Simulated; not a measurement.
SiH3 on the 1x1 (111) surface of fcc Au (the real clean face reconstructs), one in a 2x2 cell: adsorption energies (eV for each) against SiH4(g) − ½ H2(g) (plane waves, PAW). Structures relaxed with PBE; the other functionals are single points on them, with slab and gas at the same level. No dispersion, zero-point or thermal terms. Rows are starts at which the adsorbate stayed.

Set-up: 20 atoms, 7.2 Å thick at the start under the adsorbate (thin: gaps and levels are the slab's own); mesh 6x6x1; 0.1 eV smearing; dipole correction on; 8 atoms held, the rest relaxed; each run with such symmetry as its start has; spin-polarised, no spin-orbit, no U, no dispersion correction.

```json
[
 {"site": "top Au", "PBE": "-0.15", "RPBE": "0.05", "r2SCAN": "-0.29"},
 {"site": "hollow Au-Au-Au over Au at depth 2.4 Å", "PBE": "-0.05", "RPBE": "0.27", "r2SCAN": "-0.16"},
 {"site": "hollow Au-Au-Au over Au at depth 4.8 Å", "PBE": "-0.06", "RPBE": "0.25", "r2SCAN": "-0.17"}
]
```

RPBE moves the energies by 0.28 eV on average against PBE and puts 'top Au' lowest, as PBE does. r2SCAN moves the energies by -0.12 eV on average against PBE and puts 'top Au' lowest, as PBE does.

The program is an electronic-structure code.
